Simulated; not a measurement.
Band offset of InP/MgSe (10-10) on MgSe by the potential line-up, from a (10-10) superlattice of 4 layers of InP and 4 of MgSe (both in the wurtzite type), in-plane lattice that of MgSe; the cell holds In8P8Mg8Se8 (InP and MgSe held in this type, which need not be the stable form). Offsets are the edge of MgSe less that of InP.

Levels used, each named beside its values: PBE (plane waves to 420 eV, PAW); HSE06 (plane waves to 420 eV, PAW). Geometries and values that name no level are of the first. No spin–orbit coupling; PBE gaps are too small against experiment. Its k-point mesh 6×4×1, Fermi–Dirac width 0.01 eV. HSE06 ran on meshes of its own (5×3×3); its edges and gaps are taken over the mesh and over extra points off it, mostly where PBE has its edges.

```tsv
quantity (eV)	InP	MgSe
valence edge over the bulk's mean potential (HSE06)	2.846	-0.333
conduction edge over the same (HSE06)	4.066	3.187
```

In the superlattice the mean electrostatic potential energy in MgSe lies +1.738 eV against that in InP (PBE).

**Question.** Work out the offsets and the type of alignment.

**Answer.** Valence: -0.333 − (2.846) + (+1.738) = -1.44 eV. Conduction: 3.187 − (4.066) + (+1.738) = +0.86 eV. The junction is type I (straddling).
